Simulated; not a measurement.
A self-consistent single point of Zn₂GeS₃ (P3m1, 6 atoms in the cell) with the unnamed code

Method: PBEsol, PAW files made with PBE (plane waves; the unnamed code).

Input:

Unnamed-code input:
```yaml
# Zn2GeS3
crystal:
  lattice:
    - [3.858020, 0.000000, 0.000000]
    - [-1.929010, 3.341143, 0.000000]
    - [0.000000, 0.000000, 10.532890]
  atoms:
    - { symbol: Zn, position_ang: [1.929012, 1.113713, 3.702732] }
    - { symbol: Zn, position_ang: [-0.000002, 2.227430, 6.827419] }
    - { symbol: Ge, position_ang: [0.000000, 0.000000, 10.532679] }
    - { symbol: S, position_ang: [0.000000, 0.000000, 2.998503] }
    - { symbol: S, position_ang: [1.929012, 1.113713, 6.156053] }
    - { symbol: S, position_ang: [-0.000002, 2.227430, 9.280951] }
basis:
  ecutwfc: 30.9 Ry
kpoints:
  mp_grid: { grid: [9, 9, 3] }
hamiltonian:
  xc: pbesol
  pseudopotentials: { paw: { folder: ./paw }, kind: paw }
scf:
  occupations: { method: fixed }
output:
  forces: true
  eigenvalues: true
  stress: true
```

Output (repeated stretches shortened):

```
WARN the atoms were moved onto the symmetric positions of the space group found under crystal.symmetry.tolerance 1.0e-5 (fractional …
WARN dft: RAYON_NUM_THREADS=1 ignored (pool sized by the plan → 1); use --threads N
Pseudopotentials: kind: paw
Pseudopotential: Zn, paw, valence charge 12
Pseudopotential: Ge, paw, valence charge 14
Pseudopotential: S, paw, valence charge 6
Crystal: 6 atoms, lattice volume = 135.771 Å³
Basis set: ecut = 420.4159175005146 eV, 2687 PW (Γ), exchange–correlation on 54×54×144 points (8 copies of the dense FFT grid, shifted against one another)
Bands: 34, of which v1, the nominal top of the filled ones, is band 28 counted from 1 (27 counted from 0)
Symmetry: 6 space group operations
Space group: P3m1 (ITA 156), of the structure as read, at distance tolerance 5.1e-5 Å
k-points: 31 of 243 (time reversal used)
PAW frozen core: Zn, regenerated for the run's functional, and the local potential with it
PAW frozen core: Ge, regenerated for the run's functional, and the local potential with it
PAW frozen core: S, regenerated for the run's functional, and the local potential with it
Initial density: superposition of atomic densities (chi_scale 0.1, normalization cell, long waves kept (reshape's long-wave potential 0.60 eV rms))
Initial wavefunctions: pseudopotential atomic-orbital guess
Eigensolver: davidson
Functional: x = pbesol(κ = 0.804, μ = 0.12345679012345678), c = pbesol(β = 0.046)
SCF iter   1: F=—  HF=-13473.952434 eV  |F-HF|=—  |Δ(HF+E_count)|=         —  Δρ=3.93e-2  dr2=4.00e0  ethr=3.10e-3  ⟨swp⟩=5.0  Hψ=4427  notcnv=0  defer=96
all-band conjugate gradients solve this SCF's bands
preconditioner: auto → Resta (q_TF=auto, 2.354 Å⁻¹)
SCF iter   2: F=—  HF=-13473.123921 eV  |F-HF|=—  |Δ(HF+E_count)|=   8.29e-1  Δρ=1.44e-2  dr2=6.66e-1  ethr=3.10e-3  ⟨swp⟩=2.9  Hψ=2053  notcnv=0  defer=115
SCF iter   3: F=—  HF=-13472.987994 eV  |F-HF|=—  |Δ(HF+E_count)|=   1.36e-1  Δρ=1.08e-2  dr2=1.31e-1  ethr=1.19e-3  ⟨swp⟩=2.3  Hψ=1969  notcnv=0  defer=124
SCF iter   4: F=—  HF=-13472.950983 eV  |F-HF|=—  |Δ(HF+E_count)|=   3.70e-2  Δρ=4.38e-3  dr2=2.45e-2  ethr=2.34e-4  ⟨swp⟩=2.2  Hψ=1672  notcnv=0  defer=124
SCF iter   5: F=—  HF=-13472.951847 eV  |F-HF|=—  |Δ(HF+E_count)|=   8.65e-4  Δρ=1.10e-3  dr2=3.51e-3  ethr=4.38e-5  ⟨swp⟩=2.0  Hψ=1798  notcnv=0  defer=124
SCF iter   6: F=—  HF=-13472.952227 eV  |F-HF|=—  |Δ(HF+E_count)|=   3.79e-4  Δρ=3.61e-4  dr2=2.54e-4  ethr=6.27e-6  ⟨swp⟩=2.1  Hψ=1791  notcnv=0  defer=124
SCF iter   7: F=—  HF=-13472.952492 eV  |F-HF|=—  |Δ(HF+E_count)|=   2.65e-4  Δρ=2.04e-4  dr2=6.77e-5  ethr=4.53e-7  ⟨swp⟩=2.0  Hψ=1692  notcnv=0  defer=124
SCF iter   8: F=—  HF=-13472.952529 eV  |F-HF|=—  |Δ(HF+E_count)|=   3.71e-5  Δρ=9.28e-5  dr2=2.44e-5  ethr=1.21e-7  ⟨swp⟩=2.0  Hψ=1647  notcnv=0  defer=112
SCF iter   9: F=—  HF=-13472.952532 eV  |F-HF|=—  |Δ(HF+E_count)|=   3.30e-6  Δρ=2.15e-5  dr2=1.12e-6  ethr=4.36e-8  ⟨swp⟩=2.0  Hψ=1625  notcnv=0  defer=113
SCF iter  10: F=—  HF=-13472.952533 eV  |F-HF|=—  |Δ(HF+E_count)|=   6.66e-7  Δρ=1.68e-5  dr2=2.41e-7  ethr=2.00e-9  ⟨swp⟩=2.0  Hψ=1634  notcnv=0  defer=114
SCF iter  11: F=—  HF=-13472.952533 eV  |F-HF|=—  |Δ(HF+E_count)|=   1.44e-7  Δρ=1.45e-5  dr2=1.60e-7  ethr=1.79e-10  ⟨swp⟩=15.0  Hψ=6633  notcnv=0
SCF iter  12: F=-13472.952533 eV  HF=-13472.952533 eV  |F-HF|=2.76e-9  |Δ(HF+E_count)|=   4.75e-8  Δρ=3.82e-6  dr2=1.72e-8  ethr=1.79e-10  ⟨swp⟩=3.8  Hψ=4423  notcnv=0
SCF 1 converged in 12 iterations: F = -13472.952533 eV  dr2 = 1.72e-8
SCF converged after 12 iterations
Free energy (F): -13472.952533 eV
Harris-Foulkes:  -13472.952533 eV  (|F-HF|=2.76e-9)
Internal energy: -13472.952533 eV  (E = F + TS)
E sigma→0 (E₀):  -13472.952533 eV
Fermi energy:    5.148229 eV
--- Per-component energies (eV) ---
  E_band       = -217.538588
  E_kinetic    = 698.501243
  E_local      = -7296.305824  (includes V_loc(G=0)·N_el)
  E_nonlocal   = 1959.054455
  E_hartree    = 2989.129447
  E_xc         = -488.791596
  E_vxc        = -412.710553  (∫ρ·V_xc dr)
  E_paw        = -7460.484269  (= ΣΔE_a)
  E_vpaw       = -1144.331743  (= ΣTr[D̂ρ^β])
  E_aug_tail   = -0.000488  (compensation charges beyond the density's cutoff)
  E_ewald      = -3876.753998
  E_core_change = 2.698498  (= ΣΔE_core)
  E_smearing   = -0.000000  (= −TS)
  E_closure    = -0.000000  (closes the sum)
  Σ components = -13472.952533   (vs F -13472.952533, Δ=0.00e0)
--- Forces (eV/Å), atoms counted from 1 ---
  atom   1  Zn     0.00000000    -0.00000000     0.05898982
  atom   2  Zn     0.00000000    -0.00000000     0.00104755
  atom   3  Ge     0.00000000     0.00000000    -0.07976785
  atom   4  S      0.00000000     0.00000000     0.08951903
  atom   5  S      0.00000000     0.00000000    -0.03342801
  atom   6  S     -0.00000000    -0.00000000    -0.03634693
  max |Σ_I F_I| component: 1.36e-5 eV/Å
--- Stress (GPa, compression-positive) ---
       -2.879273      -0.000000       0.000000
        0.000000      -2.879273       0.000000
        0.000000       0.000000      -2.426356
  P = ⅓ Tr σ = -2.7283 GPa (-27.283 kbar)
  The stress holds the Pulay correction. Without it, at fixed plane waves, as pw.x and ABINIT print it: P = -2.7752 GPa
--- Band table (eV; the first three rows and the last of 31) ---
  k-point 0: bands = ["-19.5456", "-19.5456", "-19.5189", "-19.5189", "-19.5138", "-8.6215", "-7.8185", "-6.9888", "-2.3092", "-1.6347", "-1.6347", "-1.2819", "-1.2007", "-1.2007", "-0.9949", "-0.9949", "-0.5764", "-0.5764", "-0.5473", "0.7863", [...]
  k-point 1: bands = ["-19.5456", "-19.5456", "-19.5189", "-19.5189", "-19.5138", "-8.6161", "-7.8376", "-6.9704", "-2.3087", "-1.6347", "-1.6347", "-1.2808", "-1.2007", "-1.2007", "-0.9948", "-0.9948", "-0.7154", "-0.5764", "-0.5764", "1.2765", [...]
  k-point 2: bands = ["-19.5459", "-19.5446", "-19.5194", "-19.5190", "-19.5132", "-8.5263", "-7.7489", "-6.9230", "-2.3108", "-1.6337", "-1.6119", "-1.2921", "-1.2002", "-1.1879", "-0.9923", "-0.9731", "-0.6087", "-0.5761", "-0.5375", "0.8274", [...]
  k-point 30: bands = ["-19.5456", "-19.5400", "-19.5218", "-19.5215", "-19.5083", "-7.3931", "-7.0914", "-6.2878", "-3.0039", "-1.4584", "-1.3858", "-1.3333", "-1.2205", "-0.9953", "-0.8637", "-0.6644", "-0.6459", "-0.6061", "-0.2802", "-0.1140", [...]
```

The run converged in 12 iterations.

The starting cell comes from a database of computed structures (which also holds hypothetical and non-ambient phases and stackings), without a prior relaxation at this level. The unnamed code's pressure includes its estimate of the finite-basis (Pulay) stress. A band gap read from the levels on this k-mesh would be too large: another mesh or the band path of this cell gives a smaller one.
